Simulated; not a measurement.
**A computed series for MgTe: pressure series**

Consider MgTe in the wurtzite structure (space group P6_3mc, No. 186; a = 4.561 Å, c = 7.413 Å).

Cell and atoms are relaxed at each pressure.

All numbers come from DFT with PBEsol, PAW potentials and a 420 eV plane-wave cutoff, spin-orbit coupling left out, earlier PAW set.

```json
[
 {"pressure (GPa)": "-2", "volume per atom (Å³/atom)": "35.564"},
 {"pressure (GPa)": "-1", "volume per atom (Å³/atom)": "34.391"},
 {"pressure (GPa)": "0", "volume per atom (Å³/atom)": "33.385"},
 {"pressure (GPa)": "1.8", "volume per atom (Å³/atom)": "31.901"},
 {"pressure (GPa)": "4.2", "volume per atom (Å³/atom)": "?"},
 {"pressure (GPa)": "9", "volume per atom (Å³/atom)": "28.052"}
]
```

Question: Fit the third-order Birch–Murnaghan form P(V) = (3B₀/2)[(V₀/V)^(7/3) − (V₀/V)^(5/3)]·[1 + (3/4)(B₀′ − 4)((V₀/V)^(2/3) − 1)] (squares taken in P) to the rows shown and predict the withheld row.

Answer: Least squares on the printed values gives V₀ = 33.386 Å³/atom, B₀ = 36.0 GPa, B₀′ = 4.1; this predicts 30.341 Å³/atom, and the run gives 30.345 Å³/atom, 0.004 higher.

Load acts through the strain it causes; cell and atoms are relaxed under it. No phonon test of stability was made. Tetrahedral semiconductors of this kind turn to denser phases somewhere between about 1 and 50 GPa; those were not computed, so compressed cells here can lie past the real transition.
